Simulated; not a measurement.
A set of related cells and their band gap.

Cell A: O (C2/m), 4 atoms in the cell; this is a cell from a database of computed structures that this text hasn't matched to a measured one; spin state with r2SCAN: moments up on 2 and down on 2 atoms, net moment 0.0 μB a cell, k-point mesh 10×8×8 on the run's own vectors.
```
O
1.0
    0.00000    -3.45713     0.00000
   -4.32790     0.00000     0.40948
    1.67050     0.00000    -4.07828
O
4
Direct
  0.50000   0.41760   0.57851
  0.00000   0.08249   0.92159
  0.00000   0.91751   0.07841
  0.50000   0.58240   0.42149
```
Directions of the spins with r2SCAN, in the order of the atoms (0 for none): - + + -.

Cell B: O (R-3m), 2 atoms in the cell; this is a cell from a database of computed structures that this text hasn't matched to a measured one, k-point mesh 12×12×12 on the run's own vectors; relaxed and run without spin polarization, although O₂ molecules have a triplet ground state, so its lattice and gap are those of a forced non-magnetic state, not of real solid oxygen.
```xyz
2
Lattice="-1.2304 2.1311 0.0000 -2.4608 0.0000 0.0000 -1.2304 0.7104 3.8766" Properties=species:S:1:pos:R:3 pbc="T T T"
O     -3.6912     2.1311     0.6008
O     -1.2304     0.7104     3.2758
```

All numbers come from an electronic-structure code, plane waves with PAW, the program's default PAW set, cutoff 500 eV. The structures are at rest with r2SCAN+D4; other levels are single points on them. Neutral cells; Fermi-Dirac smearing of at most 0.05 eV in the solids, energies taken to zero width. The lattices are those relaxed with r2SCAN+D4, so at other levels the solids can be strained. No search over spin orders was made beyond those shown. A dispersion term ran beside these levels; it doesn't touch the electrons. Gaps are highest filled to lowest empty Kohn-Sham level on the run's k-point mesh, states of defects and surfaces included; edges off the mesh make the true gap smaller, and under 0.08 eV counts as none.

Question: What does r2SCAN give for the band gap of each cell (eV)?

Answer: 
```
cell  r2SCAN
----  ------
A       2.64
B       none
```

With r2SCAN the value of A exceeds that of B by 2.64 eV.
